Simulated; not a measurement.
wurtzite AlN, (10-10) cell, strained to AlN +3.0% (held in plane at the lattice of AlN strained by +3 %): strain +3.00 and +3.00 % in plane, -1.70 % along the normal after relaxing.

```yaml
crystal:
  lattice:
    - [3.22414, 0.00000, 0.00000]
    - [0.00000, 5.16870, 0.00000]
    - [0.00000, 0.00000, 5.32980]
  atoms:
    - { symbol: Al, position: [0.00000, 0.99904, 0.00110] }
    - { symbol: N, position: [0.00000, 0.37696, 0.00443] }
    - { symbol: Al, position: [0.50000, 0.49904, 0.16557] }
    - { symbol: N, position: [0.50000, 0.87696, 0.16224] }
    - { symbol: Al, position: [0.50000, 0.99904, 0.50110] }
    - { symbol: N, position: [0.50000, 0.37696, 0.50443] }
    - { symbol: Al, position: [0.00000, 0.49904, 0.66557] }
    - { symbol: N, position: [0.00000, 0.87696, 0.66224] }
```

Values marked by level come from PBE (plane waves to 420 eV, PAW); PBE with spin-orbit coupling (plane waves to 420 eV, PAW); HSE06 (plane waves to 420 eV, PAW); HSE06 with spin-orbit coupling (plane waves to 420 eV, PAW). Geometries and values that name no level are of the first. Values not marked SOC have no spin–orbit coupling; PBE gaps are too small against experiment. Its k-point mesh 10×6×6, Fermi–Dirac width 0.01 eV. HSE06 ran on meshes of its own (6×4×4, 5×3×3); its edges and gaps are taken over the mesh and over extra points off it, mostly where PBE has its edges.

All levels ran on one geometry.

```json
[
 {"level": "PBE", "mesh": "10×6×6", "gap (eV)": "3.62", "valence edge over the mean potential (eV)": "3.35", "conduction edge (eV)": "6.97"},
 {"level": "HSE06", "mesh": "6×4×4", "gap (eV)": "4.95", "valence edge over the mean potential (eV)": "2.43", "conduction edge (eV)": "7.38"},
 {"level": "PBE+SOC", "mesh": "10×6×6", "gap (eV)": "3.62", "valence edge over the mean potential (eV)": "3.35", "conduction edge (eV)": "6.97"},
 {"level": "HSE06+SOC", "mesh": "5×3×3", "gap (eV)": "4.95", "valence edge over the mean potential (eV)": "2.43", "conduction edge (eV)": "7.38"}
]
```
